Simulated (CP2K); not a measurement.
Band structure of CaAs₂Ru₂ (I4/mmm, 5 atoms in the cell).

```xyz
5
Lattice="6.0276 0.0000 0.0000 3.0861 5.1777 0.0000 -4.5568 -2.5888 2.9775" Properties=species:S:1:pos:R:3 pbc="T T T"
Ca     0.0000     0.0000     0.0000
As     3.3351     1.8947     0.0000
As     5.7786     3.2830     0.0000
Ru     1.5430     2.5888     1.4887
Ru     3.0138     0.0000     1.4887
```

Method of the run: PBEsol, GPW, DZVP-MOLOPT-SR-GTH basis, GTH-PBE potentials (GTH_POTENTIALS) run with CP2K 2026.2.

Settings: CUTOFF = 500 Ry; REL_CUTOFF = 50 Ry; SMEAR/METHOD = FERMI_DIRAC; ELECTRONIC_TEMPERATURE = 1160.45 K; KPOINTS/SCHEME = MONKHORST-PACK 6 6 6; GAMMA_CENTERED = T; XC_FUNCTIONAL = PBE:PBESOL; Ca/BASIS_SET = DZVP-MOLOPT-SR-GTH; Ca/POTENTIAL = GTH-PBE-q10; As/BASIS_SET = DZVP-MOLOPT-SR-GTH; As/POTENTIAL = GTH-PBE-q5; Ru/BASIS_SET = DZVP-MOLOPT-SR-GTH; Ru/POTENTIAL = GTH-PBE-q16; METHOD = GPW.

The starting cell comes from a database of computed structures (which also holds hypothetical and non-ambient phases and stackings), without a prior relaxation at this level. Its lattice was rescaled by a random factor within 2.5 % of one. Spin polarisation is off. Values carry the incompleteness of an atom-centred basis. The potentials were made for another functional than the one used.

Levels in eV from the Fermi level, bands 23 to 28:
| point | 23 | 24 | 25 | 26 | 27 | 28 |
|---|---|---|---|---|---|---|
| Γ | -1.11 | -0.43 | -0.32 | -0.32 | 0.89 | 1.09 |
| X | -2.33 | -1.27 | -0.84 | -0.80 | -0.72 | 0.50 |
| Y | -2.44 | -1.28 | -0.95 | -0.87 | -0.06 | 0.43 |
| S | -1.81 | -1.80 | -1.66 | 0.35 | 0.76 | 0.95 |
| Z | -0.42 | -0.16 | -0.16 | 0.42 | 0.89 | 1.09 |
| S1 | -1.81 | -1.80 | -1.66 | 0.35 | 0.76 | 0.95 |
| N | -2.04 | -2.04 | -1.34 | -0.69 | 0.90 | 1.74 |
| P | -2.54 | -1.01 | -1.01 | -0.83 | -0.81 | 0.47 |
| Y1 | -2.44 | -1.28 | -0.95 | -0.87 | -0.06 | 0.43 |

Bands cross the Fermi level along this path, so the cell is metallic at this level.

Higher empty bands are left out: an atom-centred basis made for the valence describes them poorly.
